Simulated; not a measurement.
## CoAgO2, pressure series

Take CoAgO$_{2}$ (space group P6_3/mmc, No. 194; a = 2.8426 Å, c = 12.2450 Å; non-magnetic; a cell from a computed database, its experimental status unchecked) as the base.

Cell and atoms are relaxed at each pressure.

Computed with PBEsol (PAW, no spin-orbit coupling).

Notes on the quantities. enthalpy: H = E + PV relative to the base's energy.

```json
[
 {"case": "base", "enthalpy": "–", "c/a ratio": "4.308", "gap character": "indirect, K–Γ (8 % along) → Γ–M (64 % along)", "band gap": "0.27 eV"},
 {"case": "pressure −2 GPa", "enthalpy": "-0.13 eV/atom", "c/a ratio": "4.303", "gap character": "indirect, k = (0, 0.158, 0) in the run's primitive reciprocal basis → Γ–M (64 % along)", "band gap": "0.25 eV"},
 {"case": "pressure 0.3 GPa", "enthalpy": "+0.02 eV/atom", "c/a ratio": "4.309", "gap character": "indirect, K–Γ (8 % along) → Γ–M (64 % along)", "band gap": "0.27 eV"},
 {"case": "pressure 0.7 GPa", "enthalpy": "+0.05 eV/atom", "c/a ratio": "4.309", "gap character": "indirect, K–Γ (8 % along) → Γ–M (64 % along)", "band gap": "0.27 eV"},
 {"case": "pressure 1.5 GPa", "enthalpy": "+0.10 eV/atom", "c/a ratio": "4.312", "gap character": "indirect, K–Γ (8 % along) → Γ–M (64 % along)", "band gap": "0.27 eV"},
 {"case": "pressure 3 GPa", "enthalpy": "+0.20 eV/atom", "c/a ratio": "4.315", "gap character": "indirect, K–Γ (8 % along) → Γ–M (64 % along)", "band gap": "0.28 eV"},
 {"case": "pressure 5 GPa", "enthalpy": "+0.33 eV/atom", "c/a ratio": "4.321", "gap character": "indirect, K–Γ (8 % along) → Γ–M (64 % along)", "band gap": "0.29 eV"},
 {"case": "pressure 7.5 GPa", "enthalpy": "+0.49 eV/atom", "c/a ratio": "4.328", "gap character": "indirect, K–Γ (8 % along) → k = (0, 0.316, 0) in the run's primitive reciprocal basis", "band gap": "0.30 eV"}
]
```

Load acts through the strain it causes; cell and atoms are relaxed under it. Whether these cells are dynamically stable was not tested. Competing high-pressure phases were not computed. Starting moments died away, wholly or in part, for the base; another magnetic solution may exist. No Hubbard U is applied. All final runs are without spin polarisation. The zero or small gap of CoAgO2 can change with the level of theory.
